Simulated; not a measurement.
Take B in a hypothetical cell (space group Cmce, No. 64; a = 2.938 Å, b = 5.324 Å, c = 3.264 Å), not its stable ambient phase, as the base.

Method: Kohn–Sham DFT with the PBE functional, run with PAW and 420 eV plane waves, no spin-orbit coupling.

For the base:

The pressure is 0.0 GPa and the band gap comes out as zero.

The change: every lattice vector is shortened by 5.92 %; the atoms relax in the strained cell.

Problem. Estimate the effect on the energy relative to the base, pressure and band gap.

Solution. The energy rises by 193 meV/atom; the pressure goes from zero to 66.4 GPa; the band gap is still zero.

Each relaxation kept the symmetry of its starting cell; stability was not tested. Real boron at ambient pressure is a semiconductor built of icosahedra, so the zero gap belongs to this cell only.
